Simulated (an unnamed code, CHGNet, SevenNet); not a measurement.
**TaS₂ (R3m, No. 160, 3 atoms in the cell; start mp-10014; a measured phase of this formula has another space group): equilibrium lattice constant a by level of theory**

No measured value is used here.

| level (code) | value (Å) |
|---|---|
| CHGNet 0.3.0 | 3.342 |
| SevenNet-0 | 3.345 |
| SevenNet-l3i5 | 3.346 |
| LDA (unnamed code) | 3.270 |
| PBE (unnamed code) | 3.341 |
| PBEsol (unnamed code) | … |
| PBE-D3(BJ) (unnamed code) | … |
| HSE06 (unnamed code) | 3.328 |

Task: Fill in the missing entries.

Result: 
- PBEsol (unnamed code), value (Å): 3.294
- PBE-D3(BJ) (unnamed code), value (Å): 3.301

Density-functional levels without +SOC have no spin–orbit coupling. The crystal is layered, and the spacing between layers differs far more between the levels than a does: it is 6.97 Å under PBE, which lacks long-range dispersion, and 5.96 Å under PBE-D3(BJ). CHGNet 0.3.0, SevenNet-0, SevenNet-l3i5, LDA, PBE, PBEsol, PBE-D3(BJ), HSE06: the relaxation could not lower the start's symmetry, so the cell can be a saddle point above a distorted one. Cutoffs and k meshes differ between the levels. The unnamed code's density-functional and Hartree–Fock values are scalar-relativistic unless marked +SOC, with PAW data made under PBE.

Machine-learned potentials (CHGNet 0.3.0, SevenNet-0, SevenNet-l3i5) are trained on DFT data: a solid inside that data is no test of them.

A start named mp-… is a Materials Project structure, which need not be a measured phase.
